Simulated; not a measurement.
Refining one setting for a (001) slab of InAgTe2 (cut from a parent of space group no. 122; 16 atoms in the cell)

```
CELL_PARAMETERS angstrom
      6.57134     0.00000     0.00000
      0.00000     6.57134     0.00000
      0.00000     0.00000    21.25990
ATOMIC_POSITIONS crystal
  In 0.50000 0.50000 0.76482
  In 0.50000 0.00000 0.31085
  In 0.00000 0.00000 0.46217
  In 0.00000 0.50000 0.61349
  Ag 0.00000 0.00000 0.76482
  Ag 0.00000 0.50000 0.31085
  Ag 0.50000 0.50000 0.46217
  Ag 0.50000 0.00000 0.61349
  Te 0.24635 0.25000 0.23519
  Te 0.75000 0.25365 0.38651
  Te 0.75365 0.75000 0.23519
  Te 0.25000 0.74635 0.38651
  Te 0.74635 0.75000 0.53783
  Te 0.25000 0.75365 0.68916
  Te 0.25365 0.25000 0.53783
  Te 0.75000 0.24635 0.68916
```

Computed with PBE, PAW files (plane waves).

The starting cell comes from a database of computed structures (which also holds hypothetical and non-ambient phases and stackings), without a prior relaxation at this level. The slab is cut from that crystal, and its faces are unrelaxed. Its lattice was rescaled in the plane by a random factor within 2.5 % of one. Spin polarisation is off, though cut faces can carry moments; the slab shows no gap. In the base run, forces exceed 1 eV/Å.

Held fixed: kpoints.mp_grid.grid = 3 3 1; hamiltonian.xc = pbe; hamiltonian.pseudopotentials = {kind: paw} (the program's default PAW files); scf.occupations.method = fermi_dirac; scf.occupations.width = 0.1 eV; efield.axis = 3; efield.dipole_correction = true.

ΔF is the free energy per atom less that of the last row (840 eV).

```tsv
basis.ecutwfc	ΔF (meV/atom)	largest force (eV/Å)	plane waves	iterations
170 eV	21541.8	1.744	4597	14
210 eV	4351.1	1.000	6339	14
250 eV	764.0	1.289	8267	13
295 eV	73.6	1.242	10551	13
335 eV	6.7	1.233	12787	13
380 eV	2.2	1.233	15479	13
420 eV	1.53	1.232	17947	13
485 eV	0.41	1.232	22281	13
545 eV	0.23	1.232	26553	13
630 eV	0.11	1.232	33015	13
735 eV	0.05	1.232	41677	13
840 eV	0.00	1.232	50777	12
```

Energy within 10 meV/atom of the last row: from basis.ecutwfc = 335 eV on; the one before it is off by 74 meV/atom.

Keys are those of the program.
